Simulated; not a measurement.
**Defect calculation: Ni vacancy + Al vacancy (V_Ni+V_Al) in NiAl (Pm-3m)**

Level of theory: PBE, PAW (plane waves to 420 eV). Set-up: 54-site cell; 4×4×4 shifted k-points; start: the Ni site; Al 2.51 Å away; no Hubbard U; energies good to tenths of an eV; the relaxation kept the symmetry of the starting site; relaxed from one start, so a lower configuration may exist.

Neighbours after relaxation, in Å: of the emptied site: Al 2.38, Al 2.38, Al 2.38, Al 2.44, Al 2.44, Al 2.44, Al 2.44; of the emptied site: Ni 2.47, Ni 2.47, Ni 2.47, Ni 2.48, Ni 2.58, Ni 2.58, Ni 2.58.

Formation energies E_f are those of the neutral cell. Chemical conditions: Al-rich (Δμ(Al) = -0.45 eV, Δμ(Ni) = -0.86 eV, bounded by Al3Ni2 (P-3m1); only phases computed here count, gases as isolated molecules at 0 K); Ni-rich (Δμ(Al) = -1.02 eV, Δμ(Ni) = -0.29 eV, bounded by Al3Ni5 (Cmmm); only phases computed here count, gases as isolated molecules at 0 K). Reference phases: Al: fcc Al, Ni: fcc Ni, ferromagnetic.

| charge | moment (μB) | point group | largest move off a lattice site (Å) | E_f, Al-rich (eV) | E_f, Ni-rich (eV) |
|---|---|---|---|---|---|
| 0 | not spin-polarised | C3v | 0.14 | 2.41 | 2.41 |

Point groups are those of the whole cell at tolerances of 0.03 and 0.1 Å ("near" where only the looser one holds); none is given for unsettled states.

All states together cost roughly 30 core-minutes.
